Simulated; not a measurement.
Consider the following.

```xyz
2
Lattice="3.8094 0.0000 0.0000 0.0000 3.8094 0.0000 1.9047 1.9047 2.6937" Properties=species:S:1:pos:R:3 pbc="T T T"
Zn     0.0000     0.0000     0.0000
S      3.8094     1.9047     1.3468
```

Space group of this cell: F-43m, zinc blende. The cell is taken as given.

Method: r2SCAN (plane waves, PAW).

The current runs along the normal of the first two printed vectors; no spin-orbit coupling. Scaled by the factor s: both lengths across the current (ions clamped). Meshes 12×12×12 and 8×8 across the current in all rows.

```csv
s,mean pressure (GPa),slowest mid-gap decay constant κ (1/Å)
0.98,3.5,0.199
1.00,0.1,0.188
1.02,-2.8,?
```

Problem. Take the slope of the slowest mid-gap decay constant κ against ln s from the two given rows, extrapolate to s = 1.02, and say what the run there gives.

Solution. Slope = (0.199 − 0.188) / ln 0.98 = -0.544 1/Å. The line gives 0.188 + (-0.544) × ln 1.02 = 0.177 1/Å. The run gives 0.178 1/Å, which agrees with the line within the rounding of the rows.
